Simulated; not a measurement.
Take La3In in the Cu3Au type structure (space group Pm-3m, No. 221; a = 4.9704 Å; relaxed with 0.1 eV smearing) as the base. Axes: x, y, z lie along the cube axes.

Computed with PBEsol (plane waves to 420 eV, PAW, without spin-orbit coupling).

Now apply this change: a pure shear with ε_xy = ε_yx = 0.0189, atoms relaxed at fixed cell.

Problem. Predict the stress tensor and what it implies for the stiffness.

Solution. Stress of the strained cell less that of the base (GPa, compression positive):
```
    0.1    -1.1     0.0
   -1.1     0.1     0.0
    0.0     0.0     0.0
```

Then −Δσ/γ with γ = 2ε = 0.0378 gives secant stiffness values (nonlinear terms included at this strain): C66 ≈ 29 GPa.

Whether these cells are dynamically stable was not tested.

The program is a code for electronic structure.
